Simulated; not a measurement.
# Step by step: energy change on adding 2 H to slab B from H2 (gas)

Subject: the energy change on adding 2 H to slab B from H2 (gas). Reaction: cell B + H2 (gas) → cell A. The sign is products less reactants.

A: a slab of Al (fcc, Fm-3m) cut along (111), 9 atoms, hexagonal cell of 2.86 Å (7.1 Å²), symmetry P-3m1, 15.9 Å thick under 15 Å of vacuum, in-plane vectors held at the crystal's; planes from bottom to top: H | Al × 7 | H; added, foreign or displaced atoms, above the top plane and below the bottom plane: two times H bound to 3 Al at 1.93 Å; against B it holds 2 H more, on a cell with one atom a plane. Spin state of A with PBE: run without spin.

B: a slab of Al (fcc, Fm-3m) cut along (111), 7 atoms, hexagonal cell of 2.86 Å (7.1 Å²), symmetry P-3m1, 14.0 Å thick under 16 Å of vacuum, in-plane vectors held at the crystal's; planes from bottom to top: Al × 7; all atoms within 0.5 Å of the crystal's sites, so no reconstruction; spin state with PBE: run without spin.

Setting: static, neutral cells (PAW) whose structures rest at the PBE level. The program runs with its default PAW set. Other levels take these structures. The lattices are those relaxed with PBE, so at other levels the solids can be strained. A dispersion term (D3(BJ), or D4 for r2SCAN) was computed beside these levels and is taken off wherever the name lacks it. Cell A has symmetry P-3m1 and got no random move, so less symmetric positions, which may lie lower, weren't tried.

Total energies of the cells in eV, at zero smearing width. They compare only within one column; the weights balance every element.

```tsv
cell	atoms	weight	r2SCAN
A: Al(111) slab with 2 H	9	+1	-3813.31745
B: Al(111) slab	7	−1	-3782.00272
H2 (gas)	2	−1	-31.88989
```

r2SCAN: (-3813.31745) − (-3782.00272) − (-31.88989) = 0.575 eV.

What follows from the r2SCAN value: Per mole of the reaction as written, 0.575 eV × 96.485 = 55.5 kJ.
